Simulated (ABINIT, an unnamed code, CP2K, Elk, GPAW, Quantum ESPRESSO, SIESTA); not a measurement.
**Code comparison for MnBr₂ (P-3m1, 3 atoms in the cell)**

Self-consistent single point.

```
CELL_PARAMETERS angstrom
      3.90936     0.00000     0.00000
     -1.95468     3.38560     0.00000
      0.00000     0.00000     6.54697
ATOMIC_POSITIONS crystal
  Mn 0.00000 0.00000 0.00000
  Br 0.33333 0.66667 0.23213
  Br 0.66667 0.33333 0.76787
```
Moments meant for the start (each program seeds them in its own way; μB, in the order of the atoms Mn Br Br): 4.0 0.0 0.0.

Shared settings, as the unnamed code writes them: kpoints.mp_grid.grid = 6 6 3; scf.occupations.method = fermi_dirac; scf.occupations.width = 0.05 eV. Potentials and cutoffs stand in the table.

| code | model | pressure (GPa) | largest force (eV/Å) | gap on the mesh (eV) | size of the net moment (μB/atom) | cutoff |
|---|---|---|---|---|---|---|
| unnamed code | LDA (PW92), PAW files made with PBE | -4.49 | 0.539 | – | 1.67 | 420 eV |
| ABINIT | LDA (PW92), norm-conserving pseudopotentials (PseudoDojo nc-sr-04 LDA standard) | -4.47 | 0.539 | 1.350 | 1.67 | 48 Ha |
| GPAW | LDA (Perdew-Wang 92), GPAW PAW datasets LDA (gpaw-data 1.0.1) | -4.26 | 0.509 | 1.271 | 1.67 | 800 eV |
| CP2K | LDA (Pade form), GPW, DZVP-MOLOPT-SR-GTH basis, GTH-PADE potentials (GTH_POTENTIALS) | -4.02 | 0.472 | 1.774 | 1.67 | grid 600 Ry |
| Elk | LDA (PW92), all-electron FP-LAPW, Elk's shipped species files, APW+lo basis with extra local orbitals | – | – | – | 0.00 | rgkmax 8 |
| Quantum ESPRESSO | LDA (PZ), GBRV 1.5 ultrasoft (LDA) pseudopotentials | -4.50 | 0.534 | 1.308 | 1.67 | 50 Ry |
| SIESTA | LDA PW92, numerical atomic orbitals DZP, PseudoDojo LDA standard norm-conserving potentials (rewritten from UPF to PSML) | -7.10 | 0.494 | 1.710 | 1.67 | grid 300 Ry |

A dash marks a value that a program does not give, or that is left out as unsure.

Elk's run lost its starting moment and converged on a non-magnetic state, which is the wrong state for high-spin Mn²⁺. Its 0.00 is a failure of that run to hold the moment, not a difference between codes in the same state. All the other programs agree on 1.67 μB/atom, five unpaired electrons per Mn.

No gap is tabulated for the unnamed code and Elk: it is not read from that output, or partly filled or unconverged empty levels leave it unsure.

Gaps are read on the mesh.

On the unnamed code's run: with one magnetic atom in the cell only a parallel order is possible.

The spread over the programs that give each value: pressure within 3.08 GPa; largest force within 0.067 eV/Å; gap on the mesh within 0.503 eV. The net moment is the same in all programs but Elk.

CP2K and SIESTA use small atom-centred bases, whose incompleteness enters pressures, forces and empty levels differently from a plane-wave cutoff. Elk treats all electrons, but the usual bases taken here (sphere radii, linearisation, local orbitals, empty states) were not tested for convergence, so the values are no reference for the others. The unnamed code's pressure is given at a fixed set of plane waves, as the other plane-wave codes print theirs; with its correction for the finite basis it is -4.46 GPa. The same LDA comes in different parametrisations, which differ slightly. In the pressure, SIESTA (by 2.62) lies more than 1 GPa from the median of the plane-wave programs. In the gap, CP2K (by 0.466) and SIESTA (by 0.402) lie more than 0.12 eV from the median of the plane-wave programs.

The starting cell comes from a database of computed structures (which also holds hypothetical and non-ambient phases and stackings), without a prior relaxation at this level. Its lattice was rescaled by a random factor within 2.5 % of one.

Left out of this page: FLEUR (unsound by tests on forces, stress, charge or solver warnings).

Keys are those of the unnamed code.
